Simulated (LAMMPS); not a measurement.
MD of Al (fcc) with 75 % of Al sites Cu at zero pressure over temperature, 2048 atoms; each row names its start.

Level of theory: classical MD, pair style adp, file AlCu.adp (LAMMPS).

```tsv
T (K), start	state	volume	enthalpy	first peak of g(r), Al-Cu	coordination number of Al by Cu	D(Cu)
300, crystal	crystal; no diffusion seen in 30 ps	12.1895 ± 0.0004 Å³/atom	-3.5574 ± 0.0001 eV/atom	2.50 Å, height 7.1	9.0 (counted to 3.06 Å)	-
880, crystal	crystal; no diffusion seen in 30 ps	12.4762 ± 0.0005 Å³/atom	-3.4046 ± 0.0002 eV/atom	2.51 Å, height 4.9	8.9 (counted to 3.14 Å)	-
1190, melt	slow or partial motion within 60 ps, no clear phase	12.622 ± 0.010 Å³/atom	-3.298 ± 0.002 eV/atom	2.44 Å, height 4.2	9.4 (counted to 3.14 Å)	-
1440, melt	liquid	12.876 ± 0.007 Å³/atom	-3.203 ± 0.001 eV/atom	2.45 Å, height 3.8	9.2 (counted to 3.18 Å)	(4.5 ± 0.1) × 10^-6 cm²/s
1750, melt	liquid	13.38 ± 0.02 Å³/atom	-3.063 ± 0.002 eV/atom	2.45 Å, height 3.5	8.7 (counted to 3.18 Å)	(1.68 ± 0.05) × 10^-5 cm²/s
```

Caution (rows 300, crystal; 880, crystal): the random arrangement on this lattice is imposed, and need not be a phase that exists in equilibrium.

Caution (rows 880, crystal; 1440, melt; 1750, melt): a run this short can hold a crystal over, or a liquid under, the potential's own melting point, which these runs don't give.

Caution (rows 1190, melt; 1750, melt): enthalpy drifts during the constant-pressure average: a transition or slow ageing; fluctuation values are void.

States go by the mean squared displacement: a species diffuses where it passes 1.5 Å², still rises and gives D over 1e-6 cm²/s; a crystal has left its structure where atoms lie 0.35 Å off their sites on average or a cubic box changes its shape by 3 %, or the axial ratios of another lie 8 % off the starting cell's, which the potential's own relaxation can also do.

Errors of D are the spread over four groups of atoms in one short run; a floor of about 5 %, a picked value, is safer.

Uncertainties are statistical and leave out the potential's own error.
